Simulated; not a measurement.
Take PbO (space group P4/nmm, No. 129; a = 3.9696 Å, c = 4.7054 Å) as the base. Axes: x, y, z lie along a, b, c of the conventional cell.

Computed with an electronic-structure code, PBEsol-D3(BJ), PAW, cutoff 420 eV, no spin-orbit coupling.

Modification: the cell is scaled by 0.9880 in all directions, atoms relaxed at fixed cell.

Predict the stress tensor and what it implies for the stiffness.

Stress of the strained cell less that of the base (GPa, compression positive):
```
   2.46    0.00    0.00
   0.00    2.46    0.00
   0.00    0.00    1.15
```

Then B = −ΔP/(ΔV/V₀) with ΔV/V₀ = -0.0356 gives secant stiffness values (nonlinear terms included at this strain): B (at held cell shape, above the free-shape value) ≈ 57 GPa.

Stability against distortions was not tested.
